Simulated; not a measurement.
Functionals compared on a constructed model of the (100) surface of fcc Ag, a pseudomorphic layer of Rh in the host's stacking (bottom of the slab: a bare face, its two planes held), in the program (plane waves, PAW). The structure was relaxed with PBE; the other rows are single points on it. Cutoff 420 eV (500 eV for r2SCAN).

Set-up: 7 atoms, 12.5 Å thick at the start; mesh 13x13x1; 0.1 eV smearing; dipole correction on; 2 atoms held, the rest relaxed; held to the start's symmetry, so lower structures may exist; no spin, no spin-orbit, no U. It is one candidate, not shown to be the stable structure of the face. These notes are the PBE run's.

```csv
functional,work function of the top face (eV),rough cost of the single point
PBE,5.08,–
RPBE,4.90,roughly 22 core-seconds
r2SCAN,5.06,roughly 50 core-seconds
```

The program is a first-principles code.
